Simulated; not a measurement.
Worked calculations on one periodic cell of amorphous In₉Ga₉Zn₉O₃₆H₂: In9Ga9Zn9O36H2, 65 atoms, volume 834.8 Å³, made by a melt-quench on the CHGNet potential and relaxed with DFT. O atoms were pushed apart under 1.9 Å during the dynamics, to hinder bonds among them. It is a model cell: composition and starting density were chosen by hand, and all elements were melted together. Cycles of charging were run to anneal it. Computed with PBE, scalar-relativistic without spin-orbit coupling (plane waves to 420 eV, PAW). Sampling: a 2×2×2 Γ-centred mesh; Fermi-Dirac width 0.02 eV; no spin polarisation. Its volume was relaxed, its shape was free, and it stands at a mean pressure of 0.2 GPa with stress components up to 0.2 GPa; the relaxation ran on the zone centre alone. Its density went from a set 5.64 to 5.62 g/cm³. The cell is small and was quenched far faster than a real film, so it is one sample of the glass.

**Question.** Count formal charges (In +3, Ga +3, Zn +2, O -2, H +1). What does the count lead one to expect at the Fermi level, and what does the calculation give?

**Answer.** 9 × (+3) + 9 × (+3) + 9 × (+2) + 36 × (-2) + 2 × (+1) = +2. 2 electrons are left on cation states, in cation-cation bonds, defect levels or the conduction band. The calculation finds no gap beyond the smearing on this mesh.

The cell was scaled and its atoms relaxed again at each volume (the zone centre alone): 759.7 Å³, 9.97 GPa; 834.8 Å³, 0.02 GPa; 884.9 Å³, -2.61 GPa.

**Question.** Estimate the bulk modulus over this range from B = −dP/d ln V.

**Answer.** Between the ends: −(-2.61 − 9.97) / ln(884.9/759.7) = 82 GPa, a mean over the range at 0 K with the atoms relaxed. It isn't a purely elastic modulus: the stretched cell ended lower in energy than the one near zero pressure, so its atoms had settled into another arrangement, which relieves part of the tension.
